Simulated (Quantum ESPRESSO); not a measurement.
Several settings converged on a (001) slab of Be (cut from a parent of space group no. 194; 6 atoms in the cell)

```
Be
1.0
    2.27855     0.00000     0.00000
   -1.13928     1.97328     0.00000
    0.00000     0.00000    22.90520
Be
6
Direct
  0.66667   0.33333   0.30561
  0.33333   0.66667   0.38336
  0.66667   0.33333   0.46112
  0.33333   0.66667   0.53888
  0.66667   0.33333   0.61664
  0.33333   0.66667   0.69439
```

Base method: PBE, PSlibrary ultrasoft (PBE) pseudopotentials (plane waves; Quantum ESPRESSO 7.5).

Base settings: ecutwfc = 40 Ry; ecutrho = 240 Ry; occupations = smearing; smearing = fd; degauss = 0.0073499 Ry; mixing_mode = local-TF; potentials = {Be: Be.pbe-n-rrkjus_psl.1.0.0.UPF}; K_POINTS = automatic 8 8 1 0 0 0; conv_thr = 1e-08 Ry; mixing_beta = 0.3.

The count of work is k-points × plane waves × bands × iterations; it is no time. 

**The vacuum**

The mesh stays at the base's, so the ladder's end is converged at best in this setting alone.

Only quantities that move along the ladder and can be compared are tabulated.

```tsv
vacuum between outermost atoms (Å)	free energy less the last step's (meV/atom)	largest difference of a force vector from the last step's (eV/Å)	count of work / last
3.0	-9.83	0.138	0.37
4.0	-7.52	0.058	0.31
5.0	-2.49	0.027	0.24
6.0	-0.81	0.006	0.26
7.0	-0.27	0.001	0.34
8.0	-0.09	0.001	0.31
10.0	-0.02	0.000	0.35
12.0	-0.02	0.001	0.42
14.0	-0.01	0.001	0.48
17.0	-0.01	0.001	0.51
20.0	0.00	0.001	0.75
25.0	-0.01	0.001	0.75
30.0	0.00	0.000	1.0
```

Smallest vacuum between outermost atoms (Å) that holds the free energy within 2 meV/atom of the last step, with all finer ones: 6.0, at 0.26 of the last step's count of work; the step before is off by 2.5 meV/atom.

Smallest vacuum between outermost atoms (Å) that holds the forces within 0.01 eV/Å of the last step, with all finer ones: 6.0, at 0.26 of the last step's count of work; the step before is off by 0.027 eV/Å.

**The plane-wave cutoff**

Moved along: ecutrho.

The mesh stays at the base's, so the ladder's end is converged at best in this setting alone.

Only quantities that move along the ladder and can be compared are tabulated.

```tsv
ecutwfc	free energy less the last step's (meV/atom)	largest difference of a force vector from the last step's (eV/Å)	count of work / last
20 Ry	4.14	0.008	0.13
24 Ry	1.95	0.002	0.16
28 Ry	1.53	0.002	0.24
34 Ry	0.75	0.001	0.26
40 Ry	0.34	0.001	0.38
48 Ry	0.10	0.000	0.44
60 Ry	0.05	0.000	0.61
80 Ry	0.00	0.000	1.0
```

Coarsest ecutwfc that holds the forces within 0.005 eV/Å of the last step, with all finer ones: 24 Ry, at 0.16 of the last step's count of work; the step before is off by 0.008 eV/Å.

Coarsest ecutwfc that holds the free energy within 1 meV/atom of the last step, with all finer ones: 34 Ry, at 0.26 of the last step's count of work; the step before is off by 1.5 meV/atom.

On the base run: the starting cell has typed, rounded lattice constants, without a prior relaxation at this level. The slab is cut from that crystal, and its faces are unrelaxed. Its lattice was rescaled by up to half a per cent. Without a gap this mesh is coarse (it stands for a supercell whose shortest in-plane vector is 18 Å).
